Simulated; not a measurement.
Run on a (101) slab of RbCl (cut from a parent of space group no. 225; 16 atoms in the cell): self-consistent single point.

Level of theory: LDA (PW92), PAW files made with PBE (plane waves).

```
CELL_PARAMETERS angstrom
      6.59491     0.00000     0.00000
      0.00000     9.32661     0.00000
      0.00000     0.00000    19.01890
ATOMIC_POSITIONS crystal
  Rb 0.00000 0.62500 0.43849
  Rb 0.50000 0.37500 0.31548
  Rb 0.00000 0.12500 0.43849
  Rb 0.50000 0.87500 0.31548
  Rb 0.00000 0.12500 0.68452
  Rb 0.50000 0.87500 0.56151
  Rb 0.00000 0.62500 0.68452
  Rb 0.50000 0.37500 0.56151
  Cl 0.00000 0.87500 0.31548
  Cl 0.50000 0.12500 0.43849
  Cl 0.00000 0.37500 0.31548
  Cl 0.50000 0.62500 0.43849
  Cl 0.00000 0.37500 0.56151
  Cl 0.50000 0.62500 0.68452
  Cl 0.00000 0.87500 0.56151
  Cl 0.50000 0.12500 0.68452
```

Reference input (self-consistent single point, DFT, PBE, plane waves, PAW files): basis.ecutwfc = 420 eV; kpoints.mp_grid.grid = 4 3 1; hamiltonian.xc = pbe; hamiltonian.pseudopotentials = {kind: paw} (the program's default PAW files); scf.occupations.method = methfessel_paxton; scf.occupations.width = 0.05 eV; efield.axis = 3; efield.dipole_correction = true. This run's input differs from it in these lines:

Input:
```diff
@@ -28,3 +28,3 @@
 hamiltonian:
-  xc: pbe
+  xc: lda
   pseudopotentials:
```

Log, with long lists cut:

```
SCF iter   1: F=—  HF=-33752.039589 eV  |F-HF|=—  |Δ(HF+E_count)|=         —  Δρ=1.79e-2  dr2=1.21e1  ethr=3.10e-3  p=0.000 e·Å  D=3.74e-15 V/Å  ΔV_dip=-0.00 eV  dr2_dipole=6.10e-10  V_vac-E_F(+/−)=6.81/6.81 eV  ⟨swp⟩=14.0  Hψ=2592  notcnv=0  defer=1
all-band conjugate gradients solve this SCF's bands
efield: sawtooth ramp at fractional position 0.9500 (placed from the atoms, in the widest stretch of the axis that holds none …
   [... lines left out ...]
SCF iter   7: F=—  HF=-33747.338562 eV  |F-HF|=—  |Δ(HF+E_count)|=   2.04e-4  S|Δr|=    0.00e0  Δρ=4.39e-6  dr2=4.01e-7  ethr=8.27e-9  p=0.000 e·Å  D=8.79e-8 V/Å  ΔV_dip=-0.00 eV  dr2_dipole=1.58e-13  V_vac-E_F(+/−)=3.78/3.78 eV  ⟨swp⟩=2.0  Hψ=816  [...]
SCF iter   8: F=-33747.338562 eV  HF=-33747.338562 eV  |F-HF|=1.73e-8  |Δ(HF+E_count)|=   9.52e-9  S|Δr|=    0.00e0  Δρ=1.60e-6  dr2=4.64e-8  ethr=7.81e-11  p=0.000 e·Å  D=1.57e-8 V/Å  ΔV_dip=-0.00 eV  dr2_dipole=8.63e-15  V_vac-E_F(+/−)=3.78/3.78 [...]
SCF 1 converged in 8 iterations: F = -33747.338562 eV  dr2 = 4.64e-8
Stability not checked (fill_not_monotonic)
Free energy (F): -33747.338562 eV
Internal energy: -33747.338562 eV  (E = F + TS)
E sigma→0 (E₀):  -33747.338562 eV
Fermi energy:    -0.348475 eV
Dipole field:    D = -0.000000 V/Å  (p = -0.000000 e·Å, saw-weighted, corrected)
Work function:   Φ+ = 3.7768 eV   Φ− = 3.7768 eV
Levels:          The Fermi level and band energies are counted from a zero that moves with the ramp; work functions are not
--- Forces (eV/Å), atoms counted from 1 ---
  atom   1  Rb     0.00000000     0.00000000    -0.15785979
   [... lines left out ...]
  atom  10  Cl     0.00000000    -0.00000000    -0.18109220
  atom  11  Cl    -0.00000000     0.00000000     0.25620445
  atom  12  Cl     0.00000000    -0.00000000    -0.18109220
  atom  13  Cl     0.00000000     0.00000000     0.18108700
  atom  14  Cl    -0.00000000     0.00000000    -0.25619479
  atom  15  Cl     0.00000000     0.00000000     0.18108700
  atom  16  Cl    -0.00000000     0.00000000    -0.25619479
```

The run converged in 8 iterations. Against the reference run the largest force goes from 0.191 to 0.335 eV/Å and the gap on the mesh goes from 4.061 to 3.910 eV. The slab is an insulator and its Fermi level was placed at mid-gap, so the work function in the log is the distance from mid-gap to the vacuum level, not the energy to remove an electron.

The starting cell comes from a database of computed structures (which also holds hypothetical and non-ambient phases and stackings), without a prior relaxation at this level. The slab is cut from that crystal, and its faces are unrelaxed. Its lattice was rescaled in the plane by a random factor within 2.5 % of one. Spin polarisation is off, as suits a closed-shell ionic slab; a gap of a slab can lie between surface states.

Cost on one core of a shared machine: roughly 40 s.
